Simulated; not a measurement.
YN (model structure, started from the GeS type, Fm-3m, No. 225, 8 atoms in the cell), treated with PBEsol+SOC (plane waves, PAW).

Settings: plane-wave cutoff 520 eV, 4×10×10 k mesh (along the axes of the cell as run), Fermi–Dirac smearing 0.01 eV, PAW data made under PBE.

Cell (relaxed with PBEsol):

```yaml
crystal:
  lattice:
    - [9.71243, 0.00000, 0.00000]
    - [0.00000, 3.43401, 0.00000]
    - [0.00000, 0.00000, 3.43407]
  atoms:
    - { symbol: Y, position: [0.12500, 0.25000, 0.25000] }
    - { symbol: Y, position: [0.37500, 0.75000, 0.75000] }
    - { symbol: Y, position: [0.87500, 0.75000, 0.75000] }
    - { symbol: Y, position: [0.62500, 0.25000, 0.25000] }
    - { symbol: N, position: [0.87500, 0.25000, 0.25000] }
    - { symbol: N, position: [0.62500, 0.75000, 0.75000] }
    - { symbol: N, position: [0.12500, 0.75000, 0.75000] }
    - { symbol: N, position: [0.37500, 0.25000, 0.25000] }
```

Task: What does this level give for the band gap?

Result: 
- band gap = 0.06 eV (direct)

Static lattice: no zero-point or thermal effects.

It cost around 4 core-minutes (rough) of CPU time.

A model structure was made by putting elements into a prototype or built by hand; here it ended with the formula and space group of a phase in our tables.

The program is a quantum-chemistry and plane-wave code.
